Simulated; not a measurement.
Consider Li3Bi (space group Fm-3m, No. 225; a = 6.653 Å; a cell from a computed database, its experimental status unchecked). Axes: x, y, z lie along the cube axes.

Computed with PBEsol/PAW, no spin-orbit coupling.

Strains are applied to the cell and any free atomic positions relax.

One change was made to it. Results:

```csv
quantity,base,after
electron mass,"0.72 mₑ along k, 0.27 mₑ across (at X)","0.72 mₑ along k, 0.27 mₑ across (at X)"
smallest direct gap,1.09 eV,1.04 eV
```

Question: Which of these changes matches the shifts?
(A) isotropic strain +1.89 %
(B) isotropic strain +0.33 %
(C) uniaxial strain ε_zz = −1.02 %

Answer: B, isotropic strain +0.33 %. For comparison, the electron mass in the other runs: uniaxial strain ε_zz = −1.02 % gives 0.71 mₑ along k, 0.28 mₑ across (at X); isotropic strain +1.89 % gives 0.70 mₑ along k, 0.27 mₑ across (at X).

Spin-orbit coupling, missing from the scalar runs, can matter with Bi. Effective masses come from finite differences of ±0.01 Å⁻¹. Along k means along the line from Γ to the band edge. Whether these cells are dynamically stable was not tested.
